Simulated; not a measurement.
Amorphous Si$_{24}$O$_{51}$Gd$_{2}$, 77 atoms at 2.58 g/cm³, one PBE-relaxed geometry, zone centre. Methods: PBE, scalar-relativistic without spin-orbit coupling; r2SCAN, scalar-relativistic without spin-orbit coupling; HSE06, scalar-relativistic without spin-orbit coupling. Plane waves to 420 eV (r2SCAN 500 eV); exact exchange is cut at the cell's faces. The two Gd moments were run parallel (14 μB per cell). In this spin-polarised cell the level spacing at the Fermi energy can part levels of unlike spin. At PBE the levels at both edges of the gap are localised (the filled one a band-tail state, the empty one a Gd 4f level), and the nearest spread-out levels lie 5.2 eV apart at the zone centre.

A CHGNet melt-quench gave the starting glass, which DFT then relaxed. O atoms were pushed apart under 1.9 Å during the dynamics, to hinder bonds among them. The hot cell started wider than the set density and was brought back towards it in steps. It is the lowest in DFT energy of 3 quenches. It is a model cell: composition and starting density were chosen by hand, and all elements were melted together. No dispersion term was used. Its density started from a set value of 2.58 and ended at 2.58 g/cm³. Cooling (nominally 480 K/ps over its main leg) ran many orders faster than in experiment, which tends to leave more defects and strain. One small periodic cell is one sample of the glass; other quenches scatter about these values. The volume was held where the preparation left it and the shape relaxed, at a PBE pressure of 0.5 GPa. Stress components on the final sampling reach 0.5 GPa.

The relaxation ran on the zone centre alone. At PBE the level spacing at the Fermi energy is 2.42 eV on a 2×2×2 Γ-centred mesh, and the spacing at the zone centre alone 2.42 eV.

Task: What zone-centre spacing does r2SCAN give, roughly?

Result: 3.88 eV (+1.46 eV against PBE).

Task: What zone-centre spacing does HSE06 give, roughly?

Result: 5.89 eV (+3.47 eV against PBE).

The highest filled and the lowest empty state spread over these numbers of atoms (participation numbers): PBE: 3.6 and 1.0; r2SCAN: 3.5 and 1.1; HSE06: 3.4 and 28.0. The lowest empty state is thus a Gd 4f level in PBE and r2SCAN but a spread-out conduction state in HSE06, so the spacings do not all belong to the same kind of transition.
